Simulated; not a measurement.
Base system: TlBiS2 (space group R-3m, No. 166; a = 4.157 Å, c = 22.334 Å (hexagonal axes)). Axes: x lies along a and z along c of the hexagonal cell.

Level of theory: plane-wave PAW DFT at the PBE level (unnamed code 420 eV), spin-orbit coupling left out.

Base values:

| Property | Result |
|---|---|
| Shortest interatomic distance | 286.6 pm |
| Band gap | 0.50 eV |
| Electron mass | 0.21 mₑ along c, 0.15 mₑ across (at Γ) |

One thing is altered: the cell is stretched by 2.40 % along z with no lateral relaxation; the atoms relax in the strained cell.

Q: Predict the new largest internal atomic displacement, stress, shortest interatomic distance, band gap and electron mass.

A: The largest internal atomic displacement comes out as 0.022 Å; the stress (xx, yy, zz, yz, xz, xy; compression positive) is (-0.60, -0.60, -1.31, 0.00, 0.00, 0.00) GPa; the shortest interatomic distance increases by 0.83 pm, from 286.6 pm to 287.5 pm; the band gap goes up by 0.16 eV, from 0.50 eV to 0.66 eV; the electron mass becomes 0.27 mₑ along z, 0.16 mₑ across (at Γ) (base: 0.21 mₑ along c, 0.15 mₑ across (at Γ)).

Spin-orbit coupling, missing from the scalar runs, can matter with Bi and Tl. Masses are band curvatures over ±0.01 Å⁻¹ around the edge. Stability against distortions was not tested.
